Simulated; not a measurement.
**P: response to strain**

The reference is P in the black-P type structure (space group Cmce, No. 64; a = 3.302 Å, b = 10.691 Å, c = 4.467 Å; layered, stacked along the Cartesian y axis). Axes: x, y, z lie along a, b, c of the conventional cell.

Strains are applied to the cell and any free atomic positions relax; under biaxial strain the out-of-plane vector relaxes too.

Calculations: r2SCAN+rVV10, spin-orbit coupling left out.

Only one of these has a clearly open band gap. Which?
A. isotropic strain +1.08 %
B. biaxial strain +0.48 %, plane normal [001]
C. isotropic strain −1.65 %

A, isotropic strain +1.08 %. Computed: biaxial strain +0.48 %, plane normal [001]: 0.001 eV, closed in practice; isotropic strain +1.08 %: 0.18 eV; isotropic strain −1.65 %: zero. The unstrained crystal is all but gapless at this level (0.017 eV on the sampled k-points, which can miss a band crossing), and the isotropic expansion opens a clear gap.

A case with no gap was solved on a k-mesh chosen for an insulator, which is coarse for it. Whether these cells are dynamically stable was not tested. A zero or small gap of P can be the functional's error rather than a property of the material.
